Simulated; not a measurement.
## Short convergence ladders for AuAl2 (I4mm, 3 atoms in the cell)

```xyz
3
Lattice="0.0000 3.0150 3.0150 3.0150 0.0000 3.0150 3.0150 3.0150 0.0000" Properties=species:S:1:pos:R:3 pbc="T T T"
Al     1.5075     1.5075     1.5075
Al     4.5225     4.5225     4.5225
Au     0.0000     0.0000     0.0500
```

Base method: PBE (plane waves, PAW).

Base settings: basis.ecutwfc = 420 eV; kpoints.mp_grid.grid = 10 10 10; hamiltonian.xc = pbe; hamiltonian.pseudopotentials = {kind: paw} (the program's default PAW files); scf.occupations.method = fermi_dirac; scf.occupations.width = 0.1 eV.

The count of work is k-points × plane waves × bands × iterations; it is no time. 

**The width of Fermi-Dirac smearing**

In this ladder: kpoints.mp_grid.grid = 16 16 16.

Narrow widths need finer meshes than wide ones, so the last steps can hold mesh noise.

Only quantities that move along the ladder and can be compared are tabulated; pressure and forces are left out, as mesh noise rules them at narrow widths.

| scf.occupations.width | free energy less the last step's (meV/atom) | energy extrapolated to zero width less the last step's (meV/atom) |
|---|---|---|
| 1 eV | -505.34 | 51.16 |
| 0.5 eV | -117.08 | -0.10 |
| 0.3 eV | -42.30 | -1.70 |
| 0.2 eV | -18.70 | -0.92 |
| 0.1 eV | -3.98 | -0.29 |
| 0.05 eV | 0.00 | 0.00 |

Widest scf.occupations.width that holds the energy extrapolated to zero width within 2 meV/atom of the last step, with all finer ones: 0.5 eV; the step before is off by 51 meV/atom.

Widest scf.occupations.width that holds the free energy within 5 meV/atom: not settled: the last two steps still differ by 4.0 meV/atom, over half the tolerance, so the ladder does not show it.

The extrapolation to zero width removes most of the smearing's effect on the energy.

**The width of Methfessel-Paxton smearing**

In this ladder: kpoints.mp_grid.grid = 16 16 16; scf.occupations.method = methfessel_paxton.

Narrow widths need finer meshes than wide ones, so the last steps can hold mesh noise.

Only quantities that move along the ladder and can be compared are tabulated; pressure and forces are left out, as mesh noise rules them at narrow widths.

```csv
scf.occupations.width,free energy less the last step's (meV/atom)
1 eV,-1.91
0.5 eV,-0.85
0.3 eV,-0.47
0.2 eV,-0.21
0.1 eV,0.01
0.05 eV,0.00
```

Widest scf.occupations.width that holds the free energy within 1 meV/atom of the last step, with all finer ones: 0.5 eV; the step before is off by 1.9 meV/atom.

**The mesh under tetrahedron occupations**

In this ladder: scf.occupations.method = tetrahedron; scf.occupations.width = default.

Only quantities that move along the ladder and can be compared are tabulated.

| kpoints.mp_grid.grid | free energy less the last step's (meV/atom) | pressure (GPa) | largest difference of a force vector from the last step's (eV/Å) | count of work / last |
|---|---|---|---|---|
| 4 4 4 | 0.86 | 1.31 | 0.007 | 0.014 |
| 5 5 5 | -6.90 | 1.66 | 0.018 | 0.018 |
| 6 6 6 | -0.51 | 1.56 | 0.018 | 0.036 |
| 8 8 8 | 0.01 | 1.62 | 0.005 | 0.061 |
| 9 9 9 | -1.96 | 1.73 | 0.002 | 0.090 |
| 12 12 12 | 0.04 | 1.70 | 0.003 | 0.20 |
| 14 14 14 | -0.12 | 1.73 | 0.002 | 0.29 |
| 18 18 18 | -0.14 | 1.74 | 0.000 | 0.58 |
| 22 22 22 | 0.00 | 1.75 | 0.000 | 1.0 |

Coarsest kpoints.mp_grid.grid that holds the pressure within 0.1 GPa of the last step, with all finer ones: 9 9 9, at 0.090 of the last step's count of work; the step before is off by 0.13 GPa.

Coarsest kpoints.mp_grid.grid that holds the forces within 0.01 eV/Å of the last step, with all finer ones: 8 8 8, at 0.061 of the last step's count of work; the step before is off by 0.018 eV/Å.

Coarsest kpoints.mp_grid.grid that holds the free energy within 1 meV/atom of the last step, with all finer ones: 12 12 12, at 0.20 of the last step's count of work; the step before is off by 2.0 meV/atom.

On the base run: the starting cell has typed, rounded lattice constants, without a prior relaxation at this level. Its lattice was rescaled by up to half a per cent. One atom was moved a little off its site on purpose. The program's pressure includes its estimate of the finite-basis (Pulay) stress.

Left out of this page: 4 runs of the series outside the window shown, repeating another row's setting, or not comparable.

Keys are those of the program.
